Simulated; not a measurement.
SrTiO$_{3}$ (Pm-3m), PBEsol, rigid bands run with an electronic-structure code: band gap 1.85 eV, N_c = 7.68e19 cm⁻³ and N_v = 2.93e20 cm⁻³ at 300 K, conductivity masses of 0.624 mₑ (electrons) and 1.81 mₑ (holes). Take k_BT = 0.02585 eV.

Question: Find the intrinsic carrier density and the intrinsic Fermi level.

Answer: n_i = √(N_c N_v) exp(−E_g/2k_BT) = 1.50e20 × exp(−35.78) = 4.3e4 cm⁻³. The level lies (k_BT/2) ln(N_v/N_c) = 17 meV from mid-gap (positive towards the conduction band). Each 0.1 eV added to the gap lowers n_i by a factor of 6.9.

Question: What built-in voltage has an abrupt junction with N_A = 1e17 and N_D = 1e18 cm⁻³, all dopants ionised?

Answer: V_bi = E_g/e − (k_BT/e) ln(N_c N_v/(N_A N_D)) = 1.85 − 0.02585 × 12.32 = 1.53 V. It follows the computed gap one for one.

Question: What thermal injection velocity √(2k_BT/πm) limits a ballistic channel?

Answer: 6.81e6 cm/s for electrons and 4.00e6 cm/s for holes, a ratio of √(m_h/m_e) = 1.70, for dilute carriers.

Rigid, parabolic bands with the computed gap; masses take one relaxation time for all states. Spin-orbit coupling is left out; where it splits the top of the valence band, N_v and the p-type Seebeck coefficient come out somewhat high without it.
